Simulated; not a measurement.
Start from MgSe in the rock salt structure (space group Fm-3m, No. 225; a = 5.4724 Å).

Structures relaxed with r2SCAN (plane waves to 500 eV, PAW, no spin-orbit coupling).

Base:

Simulated powder pattern, Cu Kα1, λ = 1.54056 Å (kinematic, ideal powder, no thermal factors, no anomalous dispersion; the 10 strongest lines at most, above 2 %, up to 2θ = 90°):

```json
[
 {"2θ (°)": "28.22", "I/Imax (%)": "51", "hkl": "(111)"},
 {"2θ (°)": "32.70", "I/Imax (%)": "100", "hkl": "(200)"},
 {"2θ (°)": "46.92", "I/Imax (%)": "71", "hkl": "(220)"},
 {"2θ (°)": "55.66", "I/Imax (%)": "23", "hkl": "(311)"},
 {"2θ (°)": "58.37", "I/Imax (%)": "24", "hkl": "(222)"},
 {"2θ (°)": "68.53", "I/Imax (%)": "11", "hkl": "(400)"},
 {"2θ (°)": "75.69", "I/Imax (%)": "9.5", "hkl": "(331)"},
 {"2θ (°)": "78.02", "I/Imax (%)": "31", "hkl": "(420)"},
 {"2θ (°)": "87.19", "I/Imax (%)": "23", "hkl": "(422)"}
]
```

One thing is altered: cell and atoms relaxed at a pressure of 2.1 GPa.

Question: Where do the lines fall after the change?

Answer: 
Simulated powder pattern, Cu Kα1, λ = 1.54056 Å (kinematic, ideal powder, no thermal factors, no anomalous dispersion; the 10 strongest lines at most, above 2 %, up to 2θ = 90°):

```tsv
2θ (°)	I/Imax (%)	hkl
28.51	52	(111)
33.04	100	(200)
47.42	71	(220)
56.26	22	(311)
59.01	24	(222)
69.31	11	(400)
76.59	9.5	(331)
78.96	31	(420)
88.29	23	(422)
```

The indices refer to the base's conventional cell; one index is shown for lines that coincide.

Load acts through the strain it causes; cell and atoms are relaxed under it. No phonon test of stability was made.

The program is a first-principles code.
